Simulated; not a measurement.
PbO2: response to strain

Base system: PbO2 in the rutile structure (space group P4_2/mnm, No. 136; a = 4.9983 Å, c = 3.4115 Å). Axes: x, y, z lie along a, b, c of the conventional cell.

Strains are applied to the cell and any free atomic positions relax; under biaxial strain the out-of-plane vector relaxes too.

Calculations: Kohn–Sham DFT with the PBEsol functional, run with PAW and 420 eV plane waves, spin-orbit coupling left out.

Notes on the quantities. pressure: mean of the normal stresses, compression positive.

| change | pressure | shortest interatomic distance |
|---|---|---|
| base | 0.0 GPa | 2.174 Å |
| biaxial strain −3.00 %, plane normal [001], relaxed out of plane | 3.0 GPa | 2.113 Å |
| biaxial strain −2.40 %, plane normal [001], relaxed out of plane | 2.4 GPa | 2.125 Å |
| biaxial strain −1.20 %, plane normal [001], relaxed out of plane | 1.2 GPa | 2.149 Å |
| biaxial strain −0.60 %, plane normal [001], relaxed out of plane | 0.6 GPa | 2.161 Å |

Stability against distortions was not tested. The final runs are not spin-polarised.
